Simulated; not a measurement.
VBiO4: response to strain

The parent structure is VBiO₄ (space group I4_1/a, No. 88).

```
VBiO4
1.0
   -2.56072     2.56072     5.81064
    2.56072    -2.56072     5.81064
    2.56072     2.56072    -5.81064
Bi V O
2 2 8
Cartesian
  0.00000   2.56072   2.90532
  0.00000   0.00000   0.00000
  2.56072   0.00000   2.90532
  0.00000   0.00000   5.81064
  3.27313  -1.27496   3.82032
  1.84831   1.27496   3.82032
  1.27496   0.71241   6.72564
  1.28576   1.84831   0.91501
 -0.71241   1.27496   4.89563
  3.27313   1.28576  -0.91501
  1.28576  -0.71241   1.99031
  3.83568   0.71241   1.99031
```

Cartesian axes are those of the cell as printed.

Strains are applied to the cell and any free atomic positions relax.

The values are results of r2SCAN, PAW, 500 eV (spin-orbit coupling left out), not measurements.

Notes on the quantities. pressure: mean of the normal stresses, compression positive.

```
case                            volume per atom  band gap    pressure      space group  width of the top valence band
------------------------------  ---------------  --------  ----------  ---------------  -----------------------------
base                                   12.70 Å³   2.46 eV    0.00 GPa  I4_1/a (No. 88)                        0.87 eV
isotropic strain +1.48 %               13.27 Å³   2.59 eV   -5.64 GPa  I4_1/a (No. 88)                        0.69 eV
isotropic strain +5.16 %               14.77 Å³   2.72 eV  -14.93 GPa  I4_1/a (No. 88)                        0.39 eV
isotropic strain +5.34 %               14.85 Å³   2.71 eV  -15.24 GPa  I4_1/a (No. 88)                        0.38 eV
uniaxial strain ε_xx = +3.53 %         13.15 Å³   2.55 eV   -3.35 GPa    C2/c (No. 15)                              –
uniaxial strain ε_zz = +4.00 %         13.21 Å³         …           …  I4_1/a (No. 88)                              …
```

Question: Fill in the withheld entries from the trend.

Answer: 
- uniaxial strain ε_zz = +4.00 %, band gap: 2.61 eV
- uniaxial strain ε_zz = +4.00 %, pressure: -4.42 GPa
- uniaxial strain ε_zz = +4.00 %, width of the top valence band: 0.73 eV

Spin-orbit coupling, missing from the scalar runs, can matter with Bi. Whether these cells are dynamically stable was not tested. Trial moments on V died away in the base, as expected for closed-shell V⁵⁺ (d⁰). The final runs are not spin-polarised.
